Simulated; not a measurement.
Pressure series in Cs2NaBiF6

Consider Cs2NaBiF6 (space group Fm-3m, No. 225; a = 9.154 Å).

Cell and atoms are relaxed at each pressure.

Computed with Kohn–Sham DFT with the PBEsol functional, run with PAW and 420 eV plane waves, no SOC.

```tsv
P (GPa)	V (Å³/atom)
-1.98	20.629
-0.99	19.803
0.30	19.010
0.69	18.803
1.49	18.429
2.99	17.837
4.99	17.201
7.49	16.564
9.99	16.042
```

Q: Fit a third-order Birch–Murnaghan equation of state.

A: Least squares on P(V) = (3B₀/2)[(V₀/V)^(7/3) − (V₀/V)^(5/3)]·[1 + (3/4)(B₀′ − 4)((V₀/V)^(2/3) − 1)] gives V₀ = 19.18 Å³/atom, B₀ = 34 GPa and B₀′ = 5.8.

Load acts through the strain it causes; cell and atoms are relaxed under it. No phonon test of stability was made. No other phases were tried under pressure.
